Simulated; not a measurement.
## TaOs3 (Pm-3m) against Cu in narrow wires

TaOs3 (Pm-3m) has a bulk resistivity ρ₀ of 15.9 μΩ·cm and a mean free path ℓ of 3.96 nm. Cu (Fm-3m): ρ₀ = 1.66 μΩ·cm, ℓ = 40.5 nm. Both at 300 K by PBEsol, DFPT electron-phonon coupling, linearised Boltzmann equation (plane waves, PAW, scalar-relativistic); third figures are kept for the arithmetic, and halving the electron mesh moves ρ₀ by up to 1 and 1 % at 300 K, and ℓ by up to 1 and 1 % (the most at any temperature). Cell of TaOs3 (Pm-3m): a = b = c = 3.891 Å, α = β = γ = 90.00°.

Square wire of width d: ρ − ρ₀ = ρ₀ℓ × [0.75(1 − p)/d + 1.5R/((1 − R)D)], with p = 0, R = 0.3, D = d.

Q: Write ρ(d) for both metals.

A: With D = d the size term is Kρ₀ℓ/d, K = 0.75 × 1.0 + 1.5 × 0.3/0.70 = 1.39. TaOs3 (Pm-3m): ρ₀ℓ = 6.30×10⁻¹⁶ Ω·m², ρ = 15.9 + 87.5/d. Cu: 6.72×10⁻¹⁶ Ω·m², ρ = 1.66 + 93.4/d (μΩ·cm, d in nm).

Q: Do these numbers give a width at which TaOs3 (Pm-3m) overtakes?

A: d* = K × (67.2 − 63.0)/(15.9 − 1.66) ≈ 0.42 nm, far under the larger ℓ, where the formula is only a guide.

Q: Give copper a liner of 1.5 nm on each side that carries no current, and suppose that TaOs3 (Pm-3m) needs no liner. Tabulate ρL/d² for L = 1 μm against the trench width w. Take w = 10, 12, 18, 30 nm.

A: 
| w (nm) | ρ, TaOs3 (Pm-3m) (μΩ·cm) | Ω/μm, TaOs3 (Pm-3m) | core d (nm) | ρ, Cu (μΩ·cm) | Ω/μm, Cu |
|---|---|---|---|---|---|
| 10 | 25 | 2500 | 7 | 15.0 | 3100 |
| 12 | 23 | 1610 | 9 | 12.0 | 1490 |
| 18 | 21 | 640 | 15 | 7.9 | 350 |
| 30 | 18.8 | 210 | 27 | 5.1 | 70 |

The line of TaOs3 (Pm-3m) has the lower resistance at w = 10 nm. The line of Cu has the lower resistance at w = 12, 18, 30 nm. For Cu, d lies under 0.3 ℓ at w = 10, 12 nm, where the formula is only a guide.

The formula is the first-order form of the Fuchs-Sondheimer and Mayadas-Shatzkes models for a square wire of an isotropic metal and fails where d lies far under ℓ. Specularity, reflection and grain size are typed assumptions. ℓ is weighted by the current that each state carries; one path shared by all states gives a smaller ρ₀ℓ, by an amount that differs from metal to metal. ρ₀ is phonon-limited: no impurities, no disorder, and the values belong to this polymorph, stable or not.

Computed structure with no diffraction record at hand here (it may be known, metastable or hypothetical): TaOs3 (Pm-3m). The missing spin-orbit coupling matters most for TaOs3 (Pm-3m).
